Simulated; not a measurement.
Starting structure for a constructed model of the (0001) surface of hcp Co, ferromagnetic, a layer of Ir in place of the third plane (bottom of the slab: a bare face, its two planes held).

```xyz
6
Lattice="2.4929 0.0000 0.0000 -1.2465 2.1589 0.0000 0.0000 0.0000 26.5000" Properties=species:S:1:pos:R:3 pbc="T T T"
Co     1.2465     0.7196     8.1192
Co     0.0000     1.4393    10.1355
Co     1.2465     0.7196    12.1518
Ir     0.0000     1.4393    14.2582
Co     1.2465     0.7196    16.3645
Co     0.0000     1.4393    18.3808
```

All values below come from PBE (plane waves to 420 eV, PAW).

Slab: 6 atoms, 10.3 Å thick at the start with caps and adatoms (thin: gaps and levels are the slab's own); k 17x17x1, smearing 0.1 eV, dipole-corrected; 2 atoms held, the rest relaxed; held to the start's symmetry, so lower structures may exist; spin-polarised, no spin-orbit, no U. Held atoms (counted from 1): 1, 2.

### Question
Which atoms move most when this structure relaxes, how far, and what energy is gained?

### Answer
the energy falls by 0.095 eV. In PBE it is, or lies within 0.01 eV a 1x1 cell of, the lowest of the 2 structures of its composition computed so far; larger cells were not tried. Moves over a fifth of the largest (Å, atoms counted from 1):

```json
[
 {"atom": "Co5", "Δx": "0.00", "Δy": "0.00", "Δz": "0.22"},
 {"atom": "Co6", "Δx": "0.00", "Δy": "0.00", "Δz": "0.14"},
 {"atom": "Ir4", "Δx": "0.00", "Δy": "0.00", "Δz": "0.09"}
]
```

Path of the relaxation:

```
step  E − E_final (eV)  largest force component (eV/Å)
----  ----------------  ------------------------------
1                0.095                           1.188
2                0.013                           0.496
3                0.000                           0.039
4                0.000                           0.004
```
